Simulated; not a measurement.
The reference is As in the A7 type structure (space group R-3m, No. 166; layered).

```cif
data_As6
_chemical_formula_sum 'As6'
_space_group_name_H-M_alt 'R-3m :H'
_space_group_IT_number 166
_space_group_name_Hall '-R 3 2"'
_cell_length_a 3.78404
_cell_length_b 3.78404
_cell_length_c 10.10651
_cell_angle_alpha 90.000
_cell_angle_beta 90.000
_cell_angle_gamma 120.000
loop_
_atom_site_label
_atom_site_type_symbol
_atom_site_symmetry_multiplicity
_atom_site_Wyckoff_symbol
_atom_site_fract_x
_atom_site_fract_y
_atom_site_fract_z
_atom_site_occupancy
As1 As 6 c 0.00000 0.00000 0.23031 1
```
(The calculation used a cell of 2 atoms; values per cell refer to that cell.)

Method: PBE-D3(BJ) (plane waves to 420 eV, PAW, no SOC), earlier PAW set.

Base values:

| Item | Value |
|---|---|
| Band gap | zero |
| In-plane lattice parameter a | 3.784 Å |
| Shortest interatomic distance | 2.535 Å |

Modification: a free-standing slab of 4 layers (8 atoms, 2 a layer) is cut normal to the stacking axis, with 15 Å of vacuum and the in-plane cell relaxed.

Q: What happens to the excess energy per area of both faces, band gap, in-plane lattice parameter a, thickness between the outermost nuclei and shortest interatomic distance?

A: The excess energy per area of both faces (slab less bulk energy over the cell's area: twice a surface energy) amounts to 0.8 J/m² (uncertain by up to 0.1 J/m²); the band gap stays zero; the in-plane lattice parameter a drops by 0.061 Å to 3.723 Å; the thickness between the outermost nuclei comes out as 11.74 Å; the shortest interatomic distance decreases by 0.020 Å, from 2.535 Å to 2.515 Å.

Slab and bulk use different k-meshes, which limits the precision of the excess energy. Whether these cells are dynamically stable was not tested.

The program is a first-principles code.
